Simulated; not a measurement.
Band offsets of BaTiO3 less SrTiO3 at a (001) junction, both in the cubic perovskite type (BaTiO3 held in this type, which need not be the stable form; untilted and non-polar, as the cell's symmetry holds it, where a distortion can lie lower) on the lattice of SrTiO3, plain interfaces, from a 4/4 superlattice relaxed at PBE. Every level ran on that geometry; hybrids on coarser meshes.

Values marked by level come from PBE (plane waves to 420 eV, PAW); r2SCAN (plane waves to 500 eV, PAW); HSE06 (plane waves to 420 eV, PAW); HSE06 with spin-orbit coupling (plane waves to 420 eV, PAW). Geometries and values that name no level are of the first. Values not marked SOC have no spin–orbit coupling; the runs are not spin-polarised; PBE gaps are too small against experiment. Its k-point mesh 6×6×1, Fermi–Dirac width 0.01 eV. HSE06 ran on meshes of its own (5×5×5, 4×4×1, 4×4×4); its edges and gaps are taken over the mesh and over extra points off it, mostly where PBE has its edges.

```csv
level,valence offset (eV),conduction offset (eV),alignment
PBE,-0.01,-0.09,–
r2SCAN,-0.02,-0.11,–
"HSE06 edges, PBE line-up",[?],[?],–
HSE06,[?],[?],–
HSE06+SOC,[?],[?],–
```

Q: Complete the blanks.

A: 
- HSE06 edges, PBE line-up, valence offset (eV): -0.02
- HSE06 edges, PBE line-up, conduction offset (eV): -0.13
- HSE06, valence offset (eV): -0.03
- HSE06, conduction offset (eV): -0.14
- HSE06+SOC, valence offset (eV): -0.04
- HSE06+SOC, conduction offset (eV): -0.14

Against the last row, PBE's valence offset differs by +0.03 eV and its conduction offset by +0.05 eV (PBE less that row).
